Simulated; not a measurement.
**Ti under a change: isotropic strain +0.76 %**

Take Ti in the hcp (Mg type) structure (space group P6_3/mmc, No. 194; a = 2.940 Å, c = 4.654 Å; relaxed with 0.1 eV smearing) as the base.

Modification: every lattice vector is stretched by 0.76 %; the atoms relax in the strained cell.

Level of theory: PBE, PAW, cutoff 420 eV, no SOC. k-mesh 23×23×13 (Γ-centred); smearing 0.1 eV (Fermi–Dirac).

- Space group = P6_3/mmc (No. 194) (base P6_3/mmc (No. 194))
- Shortest interatomic distance = 2.902 Å (base 2.880 Å)
- Energy relative to the base (free energy F) = +3.1 meV/atom
- Pressure = -2.4 GPa (base 0.0 GPa)
- Band gap = zero (base zero)

Final structure:

```xyz
2
Lattice="2.9621 0.0000 0.0000 -1.4811 2.5653 0.0000 0.0000 0.0000 4.6894" Properties=species:S:1:pos:R:3 pbc="T T T"
Ti     0.0000     1.7102     3.5170
Ti     1.4811     0.8551     1.1723
```

Relaxations can't break the symmetry they start with, and stability was not tested. No spin polarisation for Ti.
